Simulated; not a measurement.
# What Cr on a Te site, symmetric start does to GeTe

The parent structure is a 12-atom supercell of GeTe (space group R3m, No. 160; a = 4.2266 Å, c = 10.9198 Å (hexagonal axes)) at its relaxed geometry.

Modification: a neutral Cr on a Te site, symmetric start, atoms relaxed at fixed cell.

All numbers come from DFT with PBE, PAW potentials and a 420 eV plane-wave cutoff, spin-orbit coupling left out. Γ-centred 4×4×4 mesh, Fermi–Dirac width 0.01 eV.

```json
{
 "pressure": "-1.9 GPa (base 0.0 GPa)",
 "energy_gained_by_relaxation": "0.44 eV"
}
```

Final structure:

```
CrGe6Te5
1.0
    6.33994     1.22012     3.63992
   -6.33994     1.22012     3.63992
   -2.11331    -6.10061     3.63992
Ge Cr Te
6 1 5
Direct
  0.29156   0.72910   0.64842
  0.26425   0.29680   0.08582
  0.65341   0.45712   0.67048
  0.67796   0.01455   0.12157
  0.98691   0.11355   0.61569
  0.97048   0.54070   0.06961
  0.97812   0.34460   0.83250
  0.05069   0.91356   0.39426
  0.35436   0.07070   0.90689
  0.37810   0.57992   0.39117
  0.69631   0.71709   0.88663
  0.69784   0.22232   0.37697
```

Cost of the whole job for the changed cell (relaxation, final SCF and bands): roughly 80 core-minutes.

Other magnetic orders, which the real material may have, were not ruled out. The cell is small, so the values are those of an ordered compound at a high defect concentration; dilute-limit values will differ. The mesh was chosen for an insulator and is coarse for the gapless case. The defect started on the symmetric site and kept its symmetry, so it may sit on a saddle. The defect cell is spin-polarised and ends with 4.1 μB.
